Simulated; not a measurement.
The parent structure is Mn3Pt (space group P6_3/mmc, No. 194; treated as non-magnetic, though Mn3Pt is known as an antiferromagnet in its cubic phase; a cell from a computed database, its experimental status unchecked).

```
CELL_PARAMETERS angstrom
      5.15303     0.00000     0.00000
     -2.57651     4.46265     0.00000
      0.00000     0.00000     3.99971
ATOMIC_POSITIONS crystal
  Mn 0.15154 0.30309 0.25000
  Mn 0.84846 0.69691 0.75000
  Mn 0.84846 0.15154 0.75000
  Mn 0.15154 0.84846 0.25000
  Mn 0.69691 0.84846 0.25000
  Mn 0.30309 0.15154 0.75000
  Pt 0.33333 0.66667 0.75000
  Pt 0.66667 0.33333 0.25000
```

Level of theory: PBEsol/PAW, spin-orbit coupling left out.

Base values:

| Quantity | Value |
|---|---|
| Band gap | zero |
| Pressure | 0.0 GPa |

The change: an isotropic linear strain of −2.01 %; the atoms relax in the strained cell.

Question: What happens to the band gap, largest internal atomic displacement, pressure and energy relative to the base?

Answer: The band gap remains zero; the largest internal atomic displacement is 0.012 Å; the pressure (mean of the normal stresses, compression positive) goes from zero to 21.1 GPa; the energy increases by 42 meV/atom.

No phonon test of stability was made. Seeded moments were not kept for the base. The final runs are not spin-polarised, and non-collinear antiferromagnetic order was not tried. The values hold for the non-magnetic state, which is probably not the ground state; Mn moments would enlarge the cell and change its response to strain.
